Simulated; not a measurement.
A bare Ta wire along [111], 31 atoms a period, relaxed period 2.821 Å, atoms relaxed at each strain.

```
strain  energy (meV a period)  axial force (nN)
------  ---------------------  ----------------
-0.015                  +68.9             -5.25
+0.015                  +64.4             +4.70
```

These are PBE (plane waves to 420 eV, PAW) values and carry that method's errors. Mesh 1×1×22. No spin polarisation, so a magnetic state wasn't tested. Periodic along z alone, with about 11 Å of vacuum beside it. An idealised model, cut from the bulk lattice. It keeps the symmetry and period of its start, so it need not be a minimum against all distortions. Values not marked SOC lack spin–orbit coupling. Buckling under compression is shut out by symmetry and the short period. Energies are free energies at a Fermi–Dirac width of 0.05 eV, from the unstrained cell.

Largest distance between nuclei across the axis 14.0 Å.

Question: Work out the axial stiffness dF/dε in two ways, and what it means for a modulus.

Answer: From the forces: (+4.70 − (-5.25))/0.030 = 332 nN. From the energies: (E₊ + E₋)/(ε² c) = 0.1333 eV/(0.015² × 2.821 Å) = 210.0 eV/Å = 336 nN. The two agree to within 2 %. A modulus needs an area, which is a convention at this size: a disc as wide as the nuclei (14.0 Å) gives 216 GPa, one 2.5 Å wider 155 GPa.
